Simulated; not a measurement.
WC: response to strain

The parent structure is WC (space group P-6m2, No. 187; a = 2.922 Å, c = 2.846 Å; relaxed with 0.1 eV smearing). Axes: x lies along a and z along c of the hexagonal cell.

Strains are applied to the cell and any free atomic positions relax; under biaxial strain the out-of-plane vector relaxes too; under stress the whole cell relaxes.

Level of theory: DFT with PBE, PAW potentials and a 420 eV plane-wave cutoff, no SOC.

Notes on the quantities. pressure: mean of the normal stresses, compression positive.

| case | shortest interatomic distance | pressure |
|---|---|---|
| base | 2.207 Å | 0.0 GPa |
| biaxial strain −4.73 %, plane normal [001], relaxed out of plane | 2.166 Å | 33.3 GPa |
| biaxial strain −0.37 %, plane normal [001], relaxed out of plane | 2.204 Å | 2.2 GPa |
| biaxial strain +3.69 %, plane normal [001], relaxed out of plane | 2.244 Å | -18.0 GPa |
| isotropic strain +1.07 % | 2.231 Å | -11.5 GPa |
| isotropic strain +2.21 % | 2.256 Å | -22.0 GPa |
| isotropic strain +3.26 % | 2.279 Å | -30.2 GPa |
| uniaxial strain ε_xx = −0.44 % | 2.203 Å | 1.6 GPa |
| uniaxial stress, 1 GPa tension along z | 2.208 Å | – |

Beyond what the load breaks, stability against distortions was not tested. The final runs are not spin-polarised.
